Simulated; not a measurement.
System: antifluorite Rb₂S. Method: G0W0@HSE06 (plane waves, hard PAW, contour deformation).

The cell has the measured lattice parameters. Conventional cell: a = 7.6498 Å, b = 7.6498 Å, c = 7.6498 Å, α = 90.00°, β = 90.00°, γ = 90.00°.

The quasiparticle gap at Γ at a fixed k mesh 2×2×2:

```csv
response cutoff,value (eV)
"150 eV, 858 empty bands",4.549
"200 eV, 1320 empty bands",4.581
"250 eV, 1845 empty bands",4.597
"300 eV, 2426 empty bands",4.607
```

Taking the value to converge with the response cutoff E as E^(−3/2), extrapolate from the last two rows.

With y = y∞ + c/w and weights w = 3953 and 5196 for the last two rows, y∞ = (w2 y2 − w1 y1)/(w2 − w1) = (5196 × 4.607 − 3953 × 4.597)/1243 = 4.639 eV, which lies 0.032 beyond the last row. Successive pairs of rows give 4.640, 4.637, 4.639. The limit also hangs on the law assumed, so its last digits aren't firm.

The other settings are not extrapolated, so this is the limit in one setting alone.

At the last cutoff the smallest gap on this mesh is 4.16 eV, with an edge away from Γ.

Spin–orbit coupling is not included.

Note: GW on a hybrid start was not checked against another program.
